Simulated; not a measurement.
The reference is Na2S in the anti-CdI2 type structure (space group P-3m1, No. 164; a = 4.2966 Å, c = 4.0641 Å).

Calculations: PBEsol-D3(BJ) (PAW, spin-orbit coupling left out).

One change was made to it. Results:

The band gap rises by 0.49 eV (1.30 eV → 1.79 eV); the c/a ratio rises by 0.012, from 0.946 to 0.958; the electron mass (principal values) changes from 0.19, 0.26, 0.26 mₑ to 0.28, 0.28, 0.32 mₑ; the shortest interatomic distance increases by 0.470 Å to 3.164 Å.

Q: Which of these changes matches the shifts?
A. Na → Rb
B. Na → Cs
C. S → Te
D. S → Se

A: A, Na → Rb. For comparison, the band gap in the other runs: S → Te gives 0.64 eV; Na → Cs gives 1.98 eV; S → Se gives 0.79 eV.

Spin-orbit coupling is missing from the scalar runs, and it is large for Te. Masses are band curvatures over ±0.01 Å⁻¹ around the edge. One number stands for values within 4 % of each other. A substituted structure can be a hypothetical phase: it was relaxed in the symmetry of its start and not tested for stability. The base is a generated model structure; Na2S need not exist in this form.
